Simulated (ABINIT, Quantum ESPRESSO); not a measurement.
An ABINIT input for a self-consistent single point of Hf2HC (R-3m, 4 atoms in the cell) (DFT, PBEsol, plane waves, norm-conserving pseudopotentials (PseudoDojo nc-sr-04 PBEsol standard)):

```
# Hf2HC, PseudoDojo nc-sr-04 PBEsol standard
pp_dirpath "./"
pseudos "Hf.upf, H.upf, C.upf"
acell 3*1.0
rprim
         3.0476219217    1.7595463372    9.5900669914
        -3.0476219217    1.7595463372    9.5900669914
        -0.0000000000   -3.5190896735    9.5900675420
natom 4
ntypat 3
znucl 72 1 6
typat 1 1 2 3
xred
         0.7554470000    0.7554470000    0.7554470000
         0.2445530000    0.2445530000    0.2445530000
         0.0000000000    0.0000000000    0.0000000000
         0.5000000000    0.5000000000    0.5000000000
ecut 1116 eV
occopt 7
tsmear 0.1 eV
nband 21
kptopt 1
ngkpt 11 11 11
nshiftk 1
shiftk 0 0 0
nstep 80
tolvrs 1.0e-10
prtwf 0
prtden 0
prtvol 1
enunit 1
```

Problem. Write the same calculation as an input for Quantum ESPRESSO.

Solution. This is the input that was run; spellings and numerical settings could be chosen otherwise.

```fortran
&control
  calculation = 'scf',
  prefix = 'scf',
  outdir = './work',
  pseudo_dir = './',
  tprnfor = .true.,
  tstress = .true.,
/
&system
  ibrav = 0,
  nat = 4,
  ntyp = 3,
  ecutwfc = 40,
  ecutrho = 320,
  occupations = 'smearing',
  smearing = 'gauss',
  degauss = 0.0073499,
/
&electrons
  conv_thr = 1e-10,
/
ATOMIC_SPECIES
Hf   178.4900  hf_pbesol_v1.uspp.F.UPF
H      1.0080  h_pbesol_v1.4.uspp.F.UPF
C     12.0110  c_pbesol_v1.2.uspp.F.UPF
CELL_PARAMETERS angstrom
   1.612732068     0.931111294     5.074845000
  -1.612732068     0.931111294     5.074845000
   0.000000000    -1.862222588     5.074845000
ATOMIC_POSITIONS crystal
Hf    0.755447000    0.755447000    0.755447000
Hf    0.244553000    0.244553000    0.244553000
H     0.000000000    0.000000000    0.000000000
C     0.500000000    0.500000000    0.500000000
K_POINTS automatic
11 11 11  0 0 0
```

Basis, cutoffs, solver keys and any potentials are the target program's own. This input uses DFT, PBEsol, plane waves, GBRV 1.5 ultrasoft (PBESOL) pseudopotentials.

The starting cell comes from a database of computed structures (which also holds hypothetical and non-ambient phases and stackings), without a prior relaxation at this level. For this run, on top of that: lattice scaled by 0.98.
